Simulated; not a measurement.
The starting structures come from a database of crystals and need not be the phases stable at ambient conditions.

 Where the default PAW files enter, the runs use the earlier of the program's two default sets.

# Evanescent states of SrClF (P4/nmm, not sure to be the ambient phase, 6 atoms a cell, 19.8 Å³ an atom, -2 GPa at this level) along the normal of (111)

Computed with PBEsol (plane waves, PAW).

No gap correction and no spin-orbit coupling; mid-gap values are interpolated between computed energies.

Energies count from the valence-band top; κ is the least over a 6×4 mesh across the current.

```csv
E (eV),κ (1/Å),where
0.14,0.136,Γ
0.41,0.221,Γ
0.68,0.270,Γ
0.94,0.304,Γ
1.22,0.329,Γ
1.49,0.348,Γ
1.75,0.362,Γ
2.02,0.371,Γ
2.29,0.377,Γ
2.56,0.380,Γ
2.83,0.380,Γ
3.10,0.378,Γ
3.38,0.373,Γ
3.65,0.365,Γ
3.92,0.354,Γ
4.18,0.340,Γ
4.46,0.322,Γ
4.72,0.300,Γ
5.00,0.273,Γ
5.26,0.238,Γ
5.54,0.176,Γ
```

Problem. How thick must the barrier be to attenuate the transmission by 10^6 when the electrodes' Fermi level lies at 1.49 eV, and what attenuation does that film give at 0.94 eV?

Solution. d = 6 ln 10 / (2 × 0.348) = 19.8 Å. At 0.94 eV it gives 6 × 0.304/0.348 = 5.2 decades.
